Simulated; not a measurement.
Consider Cu in the fcc (Cu type) structure (space group Fm-3m, No. 225; relaxed with 0.1 eV smearing).

```xyz
1
Lattice="0.0000 1.7592 1.7592 1.7592 0.0000 1.7592 1.7592 1.7592 0.0000" Properties=species:S:1:pos:R:3 pbc="T T T"
Cu     0.0000     0.0000     0.0000
```

Cartesian axes are those of the cell as printed.

All numbers come from LDA, scalar-relativistic without spin-orbit coupling.

Strains are applied to the cell and any free atomic positions relax.

One change was made to it. Results:

```tsv
quantity	base	after
shortest interatomic distance	2.488 Å	2.482 Å
energy relative to the base (free energy F)	0 meV/atom	+0.2 meV/atom
```

Task: Name the change that was made.
A) uniaxial strain ε_zz = −0.50 %
B) uniaxial strain ε_zz = +1.50 %
C) uniaxial strain ε_zz = −2.50 %
D) uniaxial strain ε_zz = −1.50 %
E) uniaxial strain ε_zz = +2.00 %

Result: A, uniaxial strain ε_zz = −0.50 %. For comparison, the energy relative to the base in the other runs: uniaxial strain ε_zz = −1.50 % gives +1.8 meV/atom; uniaxial strain ε_zz = +1.50 % gives +1.7 meV/atom; uniaxial strain ε_zz = −2.50 % gives +5.2 meV/atom; uniaxial strain ε_zz = +2.00 % gives +3.1 meV/atom.

Whether these cells are dynamically stable was not tested. All final runs are without spin polarisation.
